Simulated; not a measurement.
**Effect of uniaxial strain ε_xx = −0.16 % on Co**

The reference is Co in the hcp (Mg type) structure (space group P6_3/mmc, No. 194; a = 2.494 Å, c = 4.037 Å; ferromagnetic; relaxed with 0.1 eV smearing). Axes: x lies along a and z along c of the hexagonal cell.

One thing is altered: uniaxial strain ε_xx = −0.16 %, all other strain components held at zero; the atoms keep their fractional positions, as the forces on them (0.004 eV/Å) were too small to set off a relaxation, so the stresses lack the internal relaxation.

Computed with PBE (plane waves to 420 eV, PAW, no spin-orbit coupling). Γ-centred 26×26×14 mesh, Fermi–Dirac width 0.1 eV.

- Volume per atom = 10.85 Å³ (base 10.87 Å³)
- Shortest interatomic distance = 247.8 pm (base 247.9 pm)
- Energy relative to the base (free energy F) = 0.0 meV/atom
- Pressure (mean of the normal stresses, compression positive) = 0.4 GPa (base 0.0 GPa)
- Band gap = zero (base zero)
- Magnetic state = ferromagnetic (base ferromagnetic)
- Largest site moment = 1.69 μB (base 1.69 μB)
- Stress (xx, yy, zz, yz, xz, xy; compression positive) = (0.6, 0.2, 0.2, 0.0, 0.0, 0.0) GPa

Cost of the whole job for the changed cell (relaxation, final SCF and bands): around 4 core-minutes (rough).

The magnetic state is the one reached from the starting moments; the real material's order can differ, and small cells can't hold many antiferromagnetic ones. Stability against distortions was not tested.

The program is a code for electronic structure.
